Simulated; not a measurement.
**Convergence study of the k-point mesh for the (001) slab of Re (cut from a parent of space group no. 194; 4 atoms in the cell)**

```yaml
crystal:
  lattice:
    - [2.74620, 0.00000, 0.00000]
    - [-1.37310, 2.37828, 0.00000]
    - [0.00000, 0.00000, 20.65661]
  atoms:
    - { symbol: Re, position: [0.66667, 0.33333, 0.44629] }
    - { symbol: Re, position: [0.33333, 0.66667, 0.33887] }
    - { symbol: Re, position: [0.66667, 0.33333, 0.66112] }
    - { symbol: Re, position: [0.33333, 0.66667, 0.55371] }
```

Method of the run: PBE (plane waves, PAW).

Base settings: basis.ecutwfc = 420 eV; kpoints.mp_grid.grid = 13 13 1; hamiltonian.xc = pbe; hamiltonian.pseudopotentials = {kind: paw} (the program's default PAW files); scf.occupations.method = gaussian; scf.occupations.width = 0.1 eV.

Only quantities that move along the ladder and can be compared are tabulated.

The count of work is k-points × plane waves × bands × iterations; it is no time. 

The starting cell has typed, rounded lattice constants, without a prior relaxation at this level. The slab is cut from that crystal, and its faces are unrelaxed. Its lattice was rescaled by up to half a per cent. Spin polarisation is off. In the base run, forces exceed 1 eV/Å.

Steps (kpoints.mp_grid.grid): 3 3 1; 4 4 1; 5 5 1; 6 6 1; 7 7 1; 9 9 1; 10 10 1; 12 12 1; 13 13 1; 14 14 1; 16 16 1; 19 19 1; 22 22 1; 26 26 1; 30 30 1; 35 35 1.

Problem. What is the coarsest kpoints.mp_grid.grid that holds the forces within 0.02 eV/Å of the last step, with all finer ones?

Solution. 16 16 1, at 0.22 of the last step's count of work; the step before is off by 0.023 eV/Å.

Problem. What is the coarsest kpoints.mp_grid.grid that holds the free energy within 5 meV/atom of the last step, with all finer ones?

Solution. 9 9 1, at 0.10 of the last step's count of work; the step before is off by 22 meV/atom.

```tsv
kpoints.mp_grid.grid	free energy less the last step's (meV/atom)	largest difference of a force vector from the last step's (eV/Å)	count of work / last
3 3 1	248.59	0.433	0.028
4 4 1	-69.85	0.062	0.042
5 5 1	32.15	0.110	0.047
6 6 1	20.09	0.303	0.058
7 7 1	-22.41	0.162	0.067
9 9 1	0.92	0.106	0.10
10 10 1	-3.62	0.046	0.12
12 12 1	-1.02	0.058	0.16
13 13 1	-1.70	0.027	0.17
14 14 1	3.43	0.023	0.20
16 16 1	-1.91	0.015	0.22
19 19 1	-0.56	0.006	0.33
22 22 1	-0.46	0.006	0.43
26 26 1	-0.03	0.009	0.58
30 30 1	-0.42	0.003	0.76
35 35 1	0.00	0.000	1.0
```

Keys are those of the program.
